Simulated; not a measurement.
Consider a 24-atom cell of (Hf,Y)(O,F)O started in the baddeleyite structure, site fractions Hf 0.500, Y 0.500, O 0.500, F 0.500, short-range order 0.00 among the nearest mixed sites of the first mixed sublattice (0 is random, a negative value favours unlike neighbours), space group P1 at the end. Its start:

```yaml
crystal:
  lattice:
    - [4.50054, -0.01810, 5.46360]
    - [-5.42667, 5.37376, -0.02820]
    - [-5.35230, -5.29988, -0.05272]
  atoms:
    - { symbol: Y, position: [0.70188, 0.94869, 0.47059] }
    - { symbol: Hf, position: [0.71563, 0.44349, 0.98309] }
    - { symbol: Hf, position: [0.27444, 0.53546, 0.01108] }
    - { symbol: Y, position: [0.29714, 0.06800, 0.53097] }
    - { symbol: Hf, position: [0.78454, 0.03251, 0.06064] }
    - { symbol: Y, position: [0.78857, 0.51554, 0.54176] }
    - { symbol: Hf, position: [0.20630, 0.47422, 0.45244] }
    - { symbol: Y, position: [0.22404, 0.98277, 0.95473] }
    - { symbol: O, position: [0.98088, 0.15235, 0.37294] }
    - { symbol: O, position: [0.98550, 0.62350, 0.91122] }
    - { symbol: O, position: [0.01231, 0.33783, 0.08722] }
    - { symbol: O, position: [0.01213, 0.87396, 0.61790] }
    - { symbol: O, position: [0.47044, 0.60092, 0.35059] }
    - { symbol: O, position: [0.54376, 0.12536, 0.88218] }
    - { symbol: O, position: [0.49006, 0.86504, 0.10975] }
    - { symbol: O, position: [0.48073, 0.40696, 0.65399] }
    - { symbol: F, position: [0.37006, 0.80271, 0.53068] }
    - { symbol: O, position: [0.38332, 0.33230, 0.00057] }
    - { symbol: F, position: [0.67719, 0.70625, 0.01650] }
    - { symbol: O, position: [0.60012, 0.17852, 0.46518] }
    - { symbol: O, position: [0.15721, 0.50859, 0.69970] }
    - { symbol: F, position: [0.10667, 0.99356, 0.18175] }
    - { symbol: F, position: [0.84003, 0.98306, 0.82033] }
    - { symbol: O, position: [0.89705, 0.50841, 0.29420] }
```

Levels used, each named beside its values: PBE (plane waves to 420 eV, PAW); PBE with spin-orbit coupling (plane waves to 420 eV, PAW); HSE06 (plane waves to 420 eV, PAW). Geometries and values that name no level are of the first. Values not marked SOC have no spin–orbit coupling; PBE gaps are too small against experiment. Its k-point mesh 4×4×4, Fermi–Dirac width 0.01 eV. HSE06 ran on meshes of its own (3×3×3); its edges and gaps are taken over the mesh and over extra points off it, mostly where PBE has its edges.

Question: Predict the alloy's volume, bond lengths and gap.

Answer: The volume per atom is 13.01 Å³, the O–Y bonds (within 1.22 times the sum of covalent radii) is 2.314 Å on average, from 2.165 to 2.483 (22) and the Hf–O bonds (within 1.22 times the sum of covalent radii) is 2.147 Å on average, from 2.041 to 2.371 (22). The F–Y bonds (within 1.22 times the sum of covalent radii) is 2.327 Å on average, from 2.260 to 2.408 (6). The F–Hf bonds (within 1.22 times the sum of covalent radii) is 2.247 Å on average, from 2.111 to 2.591 (6), the PBE gap over the mesh and listed points off it is 4.48 eV and the HSE06 gap (3×3×3 mesh) is 6.10 eV. The PBE+SOC gap over the mesh and listed points off it is 4.47 eV.
